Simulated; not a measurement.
The starting structures come from a database of crystals and need not be the phases stable at ambient conditions.

 Where the default PAW files enter, the runs use the earlier of the program's two default sets.

Data:

```yaml
crystal:
  lattice:
    - [5.51065, 0.00000, 0.00000]
    - [-2.28280, 5.01559, 0.00000]
    - [1.61393, 2.50779, 4.63395]
  atoms:
    - { symbol: Hf, position: [0.00000, 0.00000, 0.00000] }
    - { symbol: Hf, position: [0.25000, 0.75000, 0.50000] }
    - { symbol: Si, position: [0.75000, 0.25000, 0.50000] }
    - { symbol: Si, position: [0.50000, 0.50000, 0.00000] }
    - { symbol: O, position: [0.86591, 0.68080, 0.81489] }
    - { symbol: O, position: [0.93080, 0.24569, 0.68511] }
    - { symbol: O, position: [0.49569, 0.68080, 0.18511] }
    - { symbol: O, position: [0.93080, 0.61591, 0.31489] }
    - { symbol: O, position: [0.38409, 0.06920, 0.68511] }
    - { symbol: O, position: [0.31920, 0.13409, 0.18511] }
    - { symbol: O, position: [0.75431, 0.06920, 0.31489] }
    - { symbol: O, position: [0.31920, 0.50431, 0.81489] }
```

Space group of this cell: I4_1/amd. The cell is taken as given; by r2SCAN its mean pressure is 2.1 GPa.

These are r2SCAN (plane waves, PAW) values and carry that method's errors.

The current runs along the normal of the first two printed vectors; no spin-orbit coupling. Scaled by the factor s: the length along the current (ions clamped). Meshes 8×8×8 and 6×6 across the current in all rows.

```json
[
 {"s": "0.97", "mean pressure (GPa)": "10.3", "band gap (eV)": "?"},
 {"s": "1.00", "mean pressure (GPa)": "2.1", "band gap (eV)": "6.09"},
 {"s": "1.03", "mean pressure (GPa)": "-4.9", "band gap (eV)": "5.88"}
]
```

### Question
Take the slope of the band gap against ln s from the two given rows, extrapolate to s = 0.97, and say what the run there gives.

### Answer
Slope = (5.88 − 6.09) / ln 1.03 = -7.10 eV. The line gives 6.09 + (-7.10) × ln 0.97 = 6.31 eV. The run gives 6.18 eV, 0.13 eV under the line, 58 % of the predicted step.
